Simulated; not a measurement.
We look at the energy of one form of ScOF over another. The value is E(A) − E(B), in meV per atom.

A: ScOF (Pca2₁), 12 atoms in the cell; this is a structure built by hand that this text hasn't matched to a measured one, k-point mesh 8×8×6 on the run's own vectors.
```xyz
12
Lattice="0.0000 4.9313 0.0000 0.0000 0.0000 5.3157 5.8314 0.0000 0.0000" Properties=species:S:1:pos:R:3 pbc="T T T"
Sc     0.4811     1.0390     1.0879
Sc     5.3504     3.8923     3.7458
Sc     2.4347     1.0390     3.7458
Sc     3.3968     3.8923     1.0879
O      2.0792     0.1457     1.9883
O      3.7522     4.7855     4.6461
O      0.8365     0.1457     4.6461
O      4.9950     4.7855     1.9883
F      3.6720     2.5650     2.8402
F      2.1594     2.3663     5.4981
F      5.0752     2.5650     5.4981
F      0.7563     2.3663     2.8402
```

B: ScOF (Pbcm), 12 atoms in the cell; this is a structure built by hand that this text hasn't matched to a measured one, k-point mesh 8×8×6 on the run's own vectors.
```
ScFO
1.0
    0.00000     5.02421     0.00000
    0.00000     0.00000     5.34431
    5.25469     0.00000     0.00000
Sc F O
4 4 4
Direct
  0.31270   0.28764   0.01899
  0.68730   0.78764   0.98101
  0.31270   0.78764   0.48101
  0.68730   0.28764   0.51899
  0.06026   0.28771   0.35368
  0.93974   0.78771   0.64632
  0.06026   0.78771   0.14632
  0.93974   0.28771   0.85368
  0.46650   0.53764   0.75000
  0.53350   0.03764   0.25000
  0.46650   0.03764   0.75000
  0.53350   0.53764   0.25000
```

Computed with an electronic-structure code (plane waves, PAW), its PAW set soft_1, cutoff 420 eV. The structures are at rest with PBE; other levels are single points on them. HSE06 runs on coarser k-point meshes, mended by the PBE difference between the two meshes. Neutral cells; Fermi-Dirac smearing of at most 0.05 eV in the solids, energies taken to zero width. The lattices are those relaxed with PBE, so at other levels the solids can be strained, which adds to the spread. A dispersion term (D3(BJ), or D4 for r2SCAN) was computed beside these levels and is taken off wherever the name lacks it. Space groups of crystals are read within 0.01 Å. No zero-point or thermal terms. The structures are the rest points that the relaxations reached, not proven lowest.

**Question.** Estimate the value that HSE06 returns for this input.

**Answer.** 38 meV/atom for A less B, so ScOF (Pbcm) (B) lies lower.

**Question.** What do the other levels give, and how wide is the spread?

**Answer.** 
| Level | value (meV/atom) | less HSE06 |
|---|---|---|
| PBE | 28 | -10 |

The levels shown span 10 meV/atom, from PBE (28) to HSE06 (38).

The program is an electronic-structure code.
